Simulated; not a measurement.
**BeRh in the CsCl type structure (space group Pm-3m, No. 221; a cell from a computed database, its experimental status unchecked)**

```xyz
2
Lattice="2.7529 0.0000 0.0000 0.0000 2.7529 0.0000 0.0000 0.0000 2.7529" Properties=species:S:1:pos:R:3 pbc="T T T"
Be     0.0000     0.0000     0.0000
Rh     1.3764     1.3764     1.3764
```

Method: plane-wave PAW DFT at the PBEsol level (unnamed code 420 eV), no spin-orbit coupling. Γ-centred 17×17×17 mesh, Fermi–Dirac width 0.05 eV.

The volume per atom comes out as 10.43 Å³, the density comes out as 8.91 g/cm³ and the band gap comes out as zero. The total energy comes out as -3215.160 eV/atom (σ→0; compares only within this code and set-up).

Stability against distortions was not tested. The runs are not spin-polarised, so magnetic order was not tested. The density of states at the Fermi level is 0.78 states/eV per atom.
